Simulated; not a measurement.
Zr interstitial in beta Si3N4

These are PBE, PAW (plane waves to 420 eV) values and carry that method's errors. The supercell holds 84 host sites (1×1×3 repeats of a cell of 28 atoms), with a 2×2×2 shifted k-point sampling for the final energies. Site at the start: void with 6N6Si nearest. Finite-size correction: monopole term and site-potential alignment. Dielectric constants: PBE linear response of the host. Host gap at this level: 4.25 eV. These values are not converged in cell size to better than tenths of an eV. The semilocal functional narrows the gap, so deep levels can fall outside it. Spin–orbit coupling is left out. Each state is the lowest found from its start.

Formation energies E_f are given with the Fermi level at the valence-band maximum. Chemical conditions: N-rich (Δμ(Zr) = -3.46 eV, bounded by rock-salt ZrN; only phases computed here count, gases as isolated molecules at 0 K); Si-rich (Δμ(Zr) = -2.00 eV, bounded by ZrSi2 (Cmcm); only phases computed here count, gases as isolated molecules at 0 K). Reference phases: Zr: hcp Zr.

The name describes the start; the neighbours show where the atoms ended.

Charges with a result: +3, +2, +1, 0. Others weren't obtained, and one of them could lie lower, also by skipping a charge.

| charge | moment (μB) | largest move off a lattice site (Å) | neighbours of the last Zr atom of the defect at the end (Å) | image correction with alignment (eV) | E_f, N-rich (eV) | E_f, Si-rich (eV) | above the lowest spin state (eV) |
|---|---|---|---|---|---|---|---|
| +3† | 1.0 | 0.15 | N 2.33, N 2.35, N 2.36 | 3.13 | – | – | 0.00 |
| +2 | 2.0 | 0.09 | N 2.44, N 2.44, N 2.44, N 2.44, N 2.45, N 2.45 | 1.72 | 3.55 | 2.08 | 0.00 |
| +2† | not spin-polarised | 0.09 | N 2.44, N 2.44, N 2.44, N 2.44, N 2.45, N 2.45 | 1.72 | – | – | 0.64 |
| +1 | 1.0 | 0.07 | N 2.47, N 2.47, N 2.47, N 2.47, N 2.48, N 2.48 | 0.66 | 5.74 | 4.27 | 0.00 |
| 0 | not spin-polarised | 0.07 | N 2.50, N 2.50, N 2.51, N 2.51, N 2.51, N 2.51 | 0.00 | 8.64 | 7.17 | 0.00 |
| 0 | 2.0 | 0.12 | N 2.49, N 2.49, N 2.50, N 2.50, N 2.50, N 2.50 | 0.00 | 8.69 | 7.23 | 0.06 |

† Not settled in this cell, so no level is given: charge +3: an image correction of 3.1 eV.

Transition levels above the valence-band maximum: ε(+2/+1) = 2.19 eV; ε(+1/0) = 2.90 eV. With a charge missing or unsettled, these needn't be thermodynamic levels.

Flagged in the runs: a doubtful potential alignment, a host whose relaxation on this sampling wasn't shown to rest.
